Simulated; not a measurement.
Bond-angle distributions (per cent of the angles at each element, bins of 10°) of a relaxed model of amorphous Al$_{32}$O$_{24}$N$_{16}$ at 3.18 g/cm³. All values below come from PBE, scalar-relativistic without spin-orbit coupling (plane waves to 420 eV, PAW).

The cell was made by melting and quenching with the CHGNet potential and then relaxed with DFT. O and N atoms were pushed apart under 1.9 Å during the dynamics, to hinder bonds among them. The hot cell started wider than the set density and was brought back towards it in steps. It is the lowest in DFT energy of 2 quenches. It is a model cell: composition and starting density were chosen by hand, and all elements were melted together. No dispersion term was used. A short ab initio anneal came between quench and relaxation. Its density started from a set value of 3.14 and ended at 3.18 g/cm³. The quench (nominally 88 K/ps over its main leg) was far faster than any real one, so the model tends to hold more defects than a real film. One small periodic cell is one sample of the glass; other quenches scatter about these values. The volume was free in the relaxation, at fixed shape. Stress components on the final sampling reach 2.2 GPa.

Cut-offs for bonds: Al-Al 2.66 Å, Al-O 2.42 Å, Al-N 2.32 Å, O-O 1.58 Å, O-N 1.64 Å, N-N 1.70 Å. Two cations that share two anions don't count as bonded, nor two that share one unless they lie closer than Al-Al 2.59 Å.

| angle (°) | at Al | at O | at N |
|---|---|---|---|
| 50-60 | 0 | 0 | 0 |
| 60-70 | 0 | 0 | 0 |
| 70-80 | 4 | 0 | 0 |
| 80-90 | 16 | 6 | 8 |
| 90-100 | 20 | 21 | 19 |
| 100-110 | 23 | 22 | 23 |
| 110-120 | 17 | 10 | 31 |
| 120-130 | 8 | 18 | 14 |
| 130-140 | 3 | 15 | 4 |
| 140-150 | 2 | 6 | 1 |
| 150-160 | 2 | 1 | 0 |
| 160-170 | 3 | 1 | 0 |
| 170-180 | 2 | 0 | 0 |

They go with these counts of neighbours within the cut-offs, cation contacts included: Al mean 4.4, most often 4; O mean 3.2, most often 3; N mean 4.0, most often 4.
